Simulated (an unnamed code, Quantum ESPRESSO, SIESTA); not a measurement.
Code comparison for ZrO2 (Fm-3m, 3 atoms in the cell)

Relaxation of cell and atoms, from the cubic fluorite structure. This is the high-temperature phase of ZrO2: symmetry holds the atoms on their sites, so the relaxed cell is not the ground state, which is monoclinic.

```
ZrO2
1.0
    0.00000     2.57478     2.57478
    2.57478     0.00000     2.57478
    2.57478     2.57478     0.00000
Zr O
1 2
Direct
  0.00000   0.00000   0.00000
  0.25000   0.25000   0.25000
  0.75000   0.75000   0.75000
```

Shared settings, as the unnamed code writes them: kpoints.mp_grid.grid = 6 6 6; scf.occupations.method = fermi_dirac; scf.occupations.width = 0.05 eV. Potentials and cutoffs stand in the table.

```
code                                                                                                                                model  final volume (Å³/atom)  gap on the mesh (eV)       cutoff
----------------  -----------------------------------------------------------------------------------------------------------------------  ----------------------  --------------------  -----------
Quantum ESPRESSO                                                                        PBE, SSSP 1.1.2 efficiency (PBE) pseudopotentials                   11.14                 3.321        55 Ry
unnamed                                                                                                            PBE, default PAW files                   11.16                 3.317       420 eV
SIESTA            GGA PBE, numerical atomic orbitals TZP, PseudoDojo PBE standard norm-conserving potentials (rewritten from UPF to PSML)                   11.17                 3.074  grid 300 Ry
```

Gaps are read on the mesh.

The spread over the programs that give each value: final volume within 0.03 Å³/atom; gap on the mesh within 0.247 eV.

SIESTA uses small atom-centred bases, whose incompleteness enters pressures, forces and empty levels differently from a plane-wave cutoff. The programs treat the finite-basis stress differently while the cell relaxes: the unnamed code adds an estimate of it.

The starting cell has typed, rounded lattice constants, without a prior relaxation at this level. Its lattice was rescaled by a random factor within 2.5 % of one.

Left out of this page: GPAW (not drawn, or without a comparable value).

Keys are those of the unnamed code.
